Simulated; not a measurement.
**Unnamed-code run on TlI (P4mm, 2 atoms in the cell): self-consistent single point**

Computed with LDA (PW92), default PAW files made with PBE (plane waves; the unnamed code).

Input as run:

Unnamed-code input:
```yaml
crystal:
  lattice:
    - [4.259401, 0.000000, 0.000000]
    - [0.000000, 4.259401, 0.000000]
    - [0.000000, 0.000000, 4.259401]
  atoms:
    - { symbol: Tl, position: [0.000000, 0.000000, 0.011739] }
    - { symbol: I, position: [0.500000, 0.500000, 0.500000] }
basis:
  ecutwfc: 420.0
kpoints:
  mp_grid: { grid: [6, 6, 6] }
hamiltonian:
  xc: lda
  pseudopotentials: { kind: paw }
scf:
  occupations: { method: fixed }
output:
  forces: true
  eigenvalues: true
  stress: true
```

Log, with long lists cut:

```
WARN dft: RAYON_NUM_THREADS=1 ignored (pool sized by the plan → 1); use --threads N
Pseudopotentials: kind: paw
Pseudopotential: Tl, paw, valence charge 13
Pseudopotential: I, paw, valence charge 17
Crystal: 2 atoms, lattice volume = 77.276 Å³
Basis set: ecut = 420 eV, 1503 PW (Γ)
Bands: 19, of which v1, the nominal top of the filled ones, is band 15 counted from 1 (14 counted from 0)
Symmetry: 8 space group operations
Space group: P4mm (ITA 99), of the structure as read, at distance tolerance 4.3e-5 Å
k-points: 40 of 216 (time reversal used)
PAW frozen core: Tl, regenerated for the run's functional, and the local potential with it
PAW frozen core: I, regenerated for the run's functional, and the local potential with it
Initial density: superposition of atomic densities (neutral atoms: chi_scale 0, normalization atom), corrected by the library's trained network
Initial wavefunctions: pseudopotential atomic-orbital guess
Eigensolver: davidson
Functional: x = slater, c = lda
SCF iter   1: F=—  HF=-18503.421083 eV  |F-HF|=—  |Δ(HF+E_count)|=         —  Δρ=4.03e-3  dr2=1.11e-2  ethr=1.77e-3  ⟨swp⟩=5.0  Hψ=3231  notcnv=0  defer=70
all-band conjugate gradients solve this SCF's bands
preconditioner: auto → Resta (q_TF=auto, 2.330 Å⁻¹)
SCF iter   2: F=—  HF=-18503.416233 eV  |F-HF|=—  |Δ(HF+E_count)|=   4.85e-3  Δρ=2.04e-3  dr2=2.60e-3  ethr=3.70e-5  ⟨swp⟩=2.1  Hψ=1500  notcnv=0  defer=74
SCF iter   3: F=—  HF=-18503.415602 eV  |F-HF|=—  |Δ(HF+E_count)|=   6.31e-4  Δρ=3.76e-4  dr2=1.09e-4  ethr=8.67e-6  ⟨swp⟩=2.6  Hψ=1321  notcnv=0  defer=76
SCF iter   4: F=—  HF=-18503.415564 eV  |F-HF|=—  |Δ(HF+E_count)|=   3.78e-5  Δρ=1.17e-4  dr2=1.73e-5  ethr=3.64e-7  ⟨swp⟩=2.0  Hψ=1360  notcnv=0  defer=74
SCF iter   5: F=—  HF=-18503.415562 eV  |F-HF|=—  |Δ(HF+E_count)|=   2.53e-6  Δρ=2.55e-5  dr2=4.30e-7  ethr=5.78e-8  ⟨swp⟩=2.6  Hψ=1224  notcnv=0  defer=69
SCF iter   6: F=-18503.415562 eV  HF=-18503.415562 eV  |F-HF|=3.10e-9  |Δ(HF+E_count)|=   1.38e-7  Δρ=6.56e-6  dr2=3.15e-8  ethr=3.33e-10  ⟨swp⟩=9.1  Hψ=4328  notcnv=0
SCF 1 converged in 6 iterations: F = -18503.415562 eV  dr2 = 3.15e-8
SCF converged after 6 iterations
Free energy (F): -18503.415562 eV
Harris-Foulkes:  -18503.415562 eV  (|F-HF|=3.10e-9)
Internal energy: -18503.415562 eV  (E = F + TS)
E sigma→0 (E₀):  -18503.415562 eV
Fermi energy:    5.344836 eV
--- Per-component energies (eV) ---
  E_band       = -415.556231
  E_kinetic    = 519.908428
  E_local      = -2956.450396  (includes V_loc(G=0)·N_el)
  E_nonlocal   = 236.041678
  E_hartree    = 1373.332634
  E_xc         = -355.549594
  E_vxc        = -270.628650  (∫ρ·V_xc dr)
  E_paw        = -14525.841252  (= ΣΔE_a)
  E_vpaw       = -691.085576  (= ΣTr[D̂ρ^β])
  E_aug_tail   = 0.000100  (compensation charges beyond the density's cutoff)
  E_ewald      = -2795.496814
  E_core_change = 0.639654  (= ΣΔE_core)
  E_smearing   = -0.000000  (= −TS)
  E_closure    = -0.000000  (closes the sum)
  Σ components = -18503.415562   (vs F -18503.415562, Δ=0.00e0)
--- Forces (eV/Å), atoms counted from 1 ---
  atom   1  Tl    -0.00000000     0.00000000     0.00983878
  atom   2  I      0.00000000     0.00000000    -0.00986192
  max |Σ_I F_I| component: 2.31e-5 eV/Å
--- Stress (GPa, compression-positive) ---
       -2.756917       0.000000      -0.000000
        0.000000      -2.756917       0.000000
       -0.000000       0.000000      -2.749435
  P = ⅓ Tr σ = -2.7544 GPa (-27.544 kbar)
  The stress holds the Pulay correction. Without it, at fixed plane waves, as pw.x and ABINIT print it: P = -2.7816 GPa
--- Band table (eV; the first three rows and the last of 40) ---
  k-point 0: bands = ["-38.1964", "-38.1963", "-38.1963", "-38.1961", "-38.1959", "-6.3137", "-4.8692", "-4.8689", "-4.7749", "-4.7749", "-4.7747", "0.7361", "4.4614", "4.4614", "4.4648", "11.0631", "11.1206", "11.5064", "11.5064"]
  k-point 1: bands = ["-38.1964", "-38.1963", "-38.1963", "-38.1961", "-38.1957", "-6.2423", "-4.8676", "-4.8498", "-4.7834", "-4.7834", "-4.7740", "0.5175", "4.4938", "4.5870", "4.5870", "9.8551", "11.1023", "11.1023", "11.2837"]
  k-point 2: bands = ["-38.1964", "-38.1964", "-38.1964", "-38.1961", "-38.1955", "-6.0883", "-4.8650", "-4.8118", "-4.8005", "-4.8005", "-4.7726", "0.0631", "4.8080", "4.8704", "4.8704", "8.0456", "10.3143", "10.3143", "11.7288"]
  k-point 39: bands = ["-38.1966", "-38.1965", "-38.1965", "-38.1953", "-38.1951", "-5.6222", "-4.8494", "-4.8494", "-4.8477", "-4.7379", "-4.7376", "1.7552", "3.7153", "3.7153", "3.7190", "6.9524", "6.9565", "6.9565", "17.5724"]
```

The run converged in 6 iterations.

The starting cell comes from a database of computed structures (which also holds hypothetical and non-ambient phases and stackings), without a prior relaxation at this level. Its lattice was rescaled by up to half a per cent. One atom was moved a little off its site on purpose. Spin-orbit coupling is off. The unnamed code's pressure includes its estimate of the finite-basis (Pulay) stress.
